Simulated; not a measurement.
# Y2N (model structure, started from the Cu2Sb type, P4/mmm, No. 123, 3 atoms in the conventional cell): properties by level of theory

```json
[
 {"level (code)": "LDA", "lattice parameter a (Å)": "3.451", "lattice parameter c (Å)": "4.723", "bulk modulus B0 (GPa)": "109", "cohesive energy (eV/atom)": "6.48"},
 {"level (code)": "PBEsol", "lattice parameter a (Å)": "3.487", "lattice parameter c (Å)": "4.761", "bulk modulus B0 (GPa)": "101", "cohesive energy (eV/atom)": "5.99"},
 {"level (code)": "r²SCAN", "lattice parameter a (Å)": "3.537", "lattice parameter c (Å)": "4.799", "bulk modulus B0 (GPa)": "95.9", "cohesive energy (eV/atom)": "5.45"}
]
```

Caveats: the bulk modulus is −V dP/dV from two relaxed cells at ±2 % in volume (LDA, PBEsol, r²SCAN). The program's density-functional and Hartree–Fock values are scalar-relativistic unless marked +SOC, with PAW data made under PBE.

Free atoms are spin-polarised, in the lowest state found; at levels without +SOC their spin–orbit coupling is left out.

Computed values are for the static lattice.

A model structure was made by putting elements into a prototype or built by hand; it is no filed structure, need not be a known phase, and can be a saddle point held by its symmetry.

The program is an electronic-structure code.
